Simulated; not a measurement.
```
CELL_PARAMETERS angstrom
      3.57722     0.00000     0.00000
      0.00000     3.57722     0.00000
      0.00000     0.00000    10.11802
ATOMIC_POSITIONS crystal
  Zr 0.00000 0.00000 0.00000
  Zr 0.50000 0.50000 0.74969
  Hf 0.00000 0.00000 0.50000
  Zr 0.50000 0.50000 0.25031
  O  0.50000 0.00000 0.87482
  O  0.00000 0.50000 0.62425
  O  0.50000 0.00000 0.37575
  O  0.00000 0.50000 0.12518
  O  0.50000 0.00000 0.62425
  O  0.00000 0.50000 0.37575
  O  0.50000 0.00000 0.12518
  O  0.00000 0.50000 0.87482
```

No spin polarisation.

Level of theory: PBEsol (plane waves to 420 eV, PAW, no spin-orbit coupling). Settings: 9×9×4 k-points, 0.05 eV Fermi–Dirac smearing.

Question: Predict the gap character and band gap.

Answer: 
- Gap character (in this cell's own zone, which can be folded) = indirect, M → Γ
- Band gap = 3.31 eV

Each cell is one ordered arrangement of few atoms, which overstates ordering effects compared with a random alloy. With Hf present, leaving out spin-orbit coupling can change the band edges. Whether these cells are dynamically stable was not tested. The cell was made from HfO2 by this change: x(Zr) = 0.75, 12 atoms, P4/mmm.

The program is a first-principles code.
